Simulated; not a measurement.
Starting structure for the (221) surface of rock-salt PbSe in its 1x1 cell (cut with top plane Pb + Se, bottom plane Pb + Se), outermost plane spacing 1.04 Å in the ideal cut.

```yaml
crystal:
  lattice:
    - [4.39647, 0.00000, 0.00000]
    - [0.00000, 13.18942, 0.00000]
    - [0.00000, 0.00000, 27.50000]
  atoms:
    - { symbol: Pb, position: [0.50000, 0.72222, 0.29275] }
    - { symbol: Se, position: [0.00000, 0.22222, 0.29275] }
    - { symbol: Pb, position: [0.00000, 0.44444, 0.33043] }
    - { symbol: Se, position: [0.50000, 0.94444, 0.33043] }
    - { symbol: Pb, position: [0.50000, 0.16667, 0.36811] }
    - { symbol: Se, position: [0.00000, 0.66667, 0.36811] }
    - { symbol: Pb, position: [0.00000, 0.88889, 0.40579] }
    - { symbol: Se, position: [0.50000, 0.38889, 0.40579] }
    - { symbol: Pb, position: [0.50000, 0.61111, 0.44348] }
    - { symbol: Se, position: [0.00000, 0.11111, 0.44348] }
    - { symbol: Pb, position: [0.00000, 0.33333, 0.48116] }
    - { symbol: Se, position: [0.50000, 0.83333, 0.48116] }
    - { symbol: Pb, position: [0.50000, 0.05556, 0.51884] }
    - { symbol: Se, position: [0.00000, 0.55556, 0.51884] }
    - { symbol: Pb, position: [0.00000, 0.77778, 0.55652] }
    - { symbol: Se, position: [0.50000, 0.27778, 0.55652] }
    - { symbol: Pb, position: [0.50000, 0.50000, 0.59421] }
    - { symbol: Se, position: [0.00000, 0.00000, 0.59421] }
    - { symbol: Pb, position: [0.00000, 0.22222, 0.63189] }
    - { symbol: Se, position: [0.50000, 0.72222, 0.63189] }
    - { symbol: Pb, position: [0.50000, 0.94444, 0.66957] }
    - { symbol: Se, position: [0.00000, 0.44444, 0.66957] }
    - { symbol: Pb, position: [0.00000, 0.66667, 0.70725] }
    - { symbol: Se, position: [0.50000, 0.16667, 0.70725] }
```

Computed with PBE (plane waves to 420 eV, PAW).

Slab: 24 atoms, Pb12Se12, 11.4 Å thick at the start; k 6x2x1, smearing 0.025 eV, dipole-corrected; all atoms relaxed; start symmetry kept, larger cells not searched; no spin, no spin-orbit, no U.

Q: Which atoms move most when this structure relaxes, how far, and what energy is gained?

A: the energy falls by 2.84 eV. Moves over a fifth of the largest (Å, atoms counted from 1):

| atom | Δx | Δy | Δz |
|---|---|---|---|
| Pb5 | 0.00 | 0.04 | -0.35 |
| Pb19 | 0.00 | -0.04 | 0.35 |
| Pb1 | 0.00 | 0.27 | 0.21 |
| Pb23 | 0.00 | -0.27 | -0.21 |
| Pb3 | 0.00 | -0.32 | -0.03 |
| Pb21 | 0.00 | 0.32 | 0.03 |
| Se6 | 0.00 | 0.11 | -0.23 |
| Se20 | 0.00 | -0.11 | 0.23 |
| Se8 | 0.00 | 0.06 | -0.21 |
| Se18 | 0.00 | -0.06 | 0.21 |
| Se12 | 0.00 | -0.04 | 0.17 |
| Se14 | 0.00 | 0.04 | -0.17 |
| Pb11 | 0.00 | -0.08 | 0.10 |
| Pb13 | 0.00 | 0.08 | -0.10 |
| Se4 | 0.00 | -0.05 | 0.11 |
| Pb7 | 0.00 | 0.10 | -0.07 |
| Pb17 | 0.00 | -0.10 | 0.07 |
| Se22 | 0.00 | 0.05 | -0.11 |
| Se10 | 0.00 | -0.02 | 0.10 |
| Se16 | 0.00 | 0.02 | -0.10 |

Path of the relaxation:

| step | E − E_final (eV) |
|---|---|
| 1 | 2.835 |
| 2 | 0.547 |
| 3 | 0.154 |
| 4 | 0.020 |
| 5 | 0.007 |
| 6 | 0.002 |
| 7 | 0.001 |
| 8 | 0.000 |
